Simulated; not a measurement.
Start from Au in the fcc (Cu type) structure (space group Fm-3m, No. 225).

```
CELL_PARAMETERS angstrom
      0.00000     2.04172     2.04172
      2.04172     0.00000     2.04172
      2.04172     2.04172     0.00000
ATOMIC_POSITIONS crystal
  Au 0.00000 0.00000 0.00000
```

The other end (x = 1) is Cu in the fcc (Cu type) structure (space group Fm-3m, No. 225): 11.32 Å³/atom, gap zero.

The values are results of PBEsol/PAW, scalar-relativistic without spin-orbit coupling, not measurements.

For the base:

| Item | Result |
|---|---|
| Volume per atom | 17.02 Å³ |
| Band gap | zero |

The change: a fraction x = 0.75 of the Au sites is given to Cu, ordered in a cell of 4 atoms (starting symmetry Pm-3m) and fully relaxed.

Starting cell:

```
Cu3Au
1.0
   -3.70767     0.00000     0.00000
    0.00000    -3.70767     0.00000
    0.00000     0.00000     3.70767
Cu Au
3 1
Direct
  0.00000   0.00000   0.00000
  0.50000   0.00000   0.50000
  0.00000   0.50000   0.50000
  0.50000   0.50000   0.00000
```

Task: Estimate the effect on the volume per atom, mixing energy and band gap.

Result: The volume per atom shrinks by 4.22 Å³, from 17.02 Å³ to 12.80 Å³; the mixing energy amounts to -0.04 eV/atom (to 0.01 eV only: unlike meshes or grids); the band gap stays zero.

Each cell is one ordered arrangement of few atoms, which overstates ordering effects compared with a random alloy. Whether these cells are dynamically stable was not tested. The final runs are not spin-polarised.
